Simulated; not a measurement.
A run: HfO2 with a change (tensor shear ε_xy = +1.71 %); PBE, no SOC.

Input:

Input:
```yaml
crystal:
  lattice:
    - [0.0435841195, 2.5487789186, 2.5487789186]
    - [2.5487789186, 0.0435841195, 2.5487789186]
    - [2.5923630381, 2.5923630381, 0]
  atoms:
    - { symbol: Hf, position: [0, 0, 0] }
    - { symbol: O, position: [0.25, 0.25, 0.25] }
    - { symbol: O, position: [0.75, 0.75, 0.75] }
basis: { ecutwfc: 420, ecutrho_ratio: 4, xc_grid: 2, fft_grid_basis: typed }
kpoints: { mp_grid: { grid: [11, 11, 11] } }
hamiltonian:
  xc: pbe
  dispersion: none
  pseudopotentials: { kind: paw }
scf: { occupations: { method: fermi_dirac, width: 0.05 }, convergence: { dr2_threshold: 0.0000000003 } }
relax: { f_tol: 0.005, max_steps: 50 }
output: { forces: true, stress: true }
checkpoint: { write: state.ck, write_every: 1000 }
```

Output (explanatory and most iteration lines left out):

```
Relaxation: its limit of steps is 50 (relax.max_steps)
Pseudopotential: Hf, paw, valence charge 26
Pseudopotential: O, paw, valence charge 6
Crystal: 3 atoms, lattice volume = 33.105 Å³
Basis set: ecut = 420 eV, 635 PW (Γ), exchange–correlation on 50×50×50 points (8 copies of the dense FFT grid, shifted against one another)
Bands: 23, of which v1, the nominal top of the filled ones, is band 19 counted from 1 (18 counted from 0)
Symmetry: 8 space group operations
Space group: Immm (ITA 71), of the structure as read, at distance tolerance 3.2e-5 Å
k-points: 216 of 1331
Functional: x = pbe(κ = 0.804, μ = 0.2195149727645171), c = pbe(β = 0.06672455060314922)
SCF iter   1: F=—  HF=-16861.398374 eV  |F-HF|=—  |Δ(HF+E_count)|=         —  Δρ=2.38e-3  dr2=1.32e-3  ethr=1.77e-3  ⟨swp⟩=4.5  Hψ=18262  notcnv=0
SCF iter   2: F=—  HF=-16861.399283 eV  |F-HF|=—  |Δ(HF+E_count)|=   9.09e-4  Δρ=1.77e-3  dr2=7.28e-4  ethr=3.46e-6  ⟨swp⟩=2.0  Hψ=10243  notcnv=0
SCF 1 converged in 8 iterations: F = -16861.399479 eV  dr2 = 2.75e-10
relax step   1: F+E_penalty+E_count = -16861.39947871 eV  Δ(F+E_penalty+E_count) = +0.000e0 eV  max|allowed force component| = 2.303e-1 eV/Å  Δτ_max = 0.0000 Å  (8 SCF iters, accepted)
Crystal: 3 atoms, lattice volume = 33.105 Å³
SCF iter   1: F=—  HF=-16861.402252 eV  |F-HF|=—  |Δ(HF+E_count)|=         —  Δρ=1.19e-3  dr2=3.60e-4  ethr=9.36e-7  ⟨swp⟩=2.0  Hψ=16530  notcnv=0
SCF iter   2: F=—  HF=-16861.402181 eV  |F-HF|=—  |Δ(HF+E_count)|=   7.06e-5  Δρ=5.47e-4  dr2=4.46e-5  ethr=9.36e-7  ⟨swp⟩=2.0  Hψ=6040  notcnv=0
SCF 2 converged in 7 iterations: F = -16861.402279 eV  dr2 = 5.62e-11
relax step   2: F+E_penalty+E_count = -16861.40227919 eV  Δ(F+E_penalty+E_count) = -2.800e-3 eV  max|allowed force component| = 2.237e-2 eV/Å  Δτ_max = 0.0135 Å  (7 SCF iters, accepted)
Crystal: 3 atoms, lattice volume = 33.105 Å³
SCF iter   1: F=—  HF=-16861.402211 eV  |F-HF|=—  |Δ(HF+E_count)|=         —  Δρ=1.05e-4  dr2=2.77e-6  ethr=7.43e-8  ⟨swp⟩=2.1  Hψ=11725  notcnv=0
SCF iter   2: F=—  HF=-16861.402306 eV  |F-HF|=—  |Δ(HF+E_count)|=   9.48e-5  Δρ=4.81e-5  dr2=3.46e-7  ethr=7.30e-9  ⟨swp⟩=2.4  Hψ=9221  notcnv=0
SCF 3 converged in 4 iterations: F = -16861.402306 eV  dr2 = 1.56e-10
relax step   3: F+E_penalty+E_count = -16861.40230584 eV  Δ(F+E_penalty+E_count) = -2.665e-5 eV  max|allowed force component| = 2.767e-5 eV/Å  Δτ_max = 0.0012 Å  (4 SCF iters, accepted)
SCF converged after 4 iterations
Free energy (F): -16861.402306 eV
Internal energy: -16861.402306 eV  (E = F + TS)
E sigma→0 (E₀):  -16861.402306 eV
Fermi energy:    17.621704 eV
--- Forces (eV/Å), atoms counted from 1 ---
  atom   1  Hf    -0.00000000     0.00000000    -0.00000000
  atom   2  O     -0.00000000     0.00000000    -0.00002767
  atom   3  O      0.00000000    -0.00000000     0.00002767
--- Stress (GPa, compression-positive) ---
        0.177491      -2.232184      -0.000000
       -2.232184       0.177491      -0.000000
       -0.000000      -0.000000       0.137829
  P = ⅓ Tr σ = 0.1643 GPa (1.643 kbar)
--- Relaxed structure (3 steps of the walk, 3 accepted, 0 SCFs on fresh bases) ---
  atoms:
    - { symbol: Hf, position: [-1.2761430556884508e-19, -1.2761430556884532e-19, 1.2761430556884508e-19] }
    - { symbol: O, position: [0.24759195293308878, 0.24759195293308878, 0.2524080470669112] }
    - { symbol: O, position: [0.7524080470669112, 0.7524080470669112, 0.7475919529330884] }
```

With Hf present, leaving out spin-orbit coupling can change the band edges. The cells carry an imposed strain or load. No phonon test of stability was made. The cell was made from HfO2 in the fluorite structure (space group Fm-3m, No. 225) by this change: tensor shear ε_xy = +1.71 %. This is not the structure that HfO2 has at room temperature and ambient pressure.
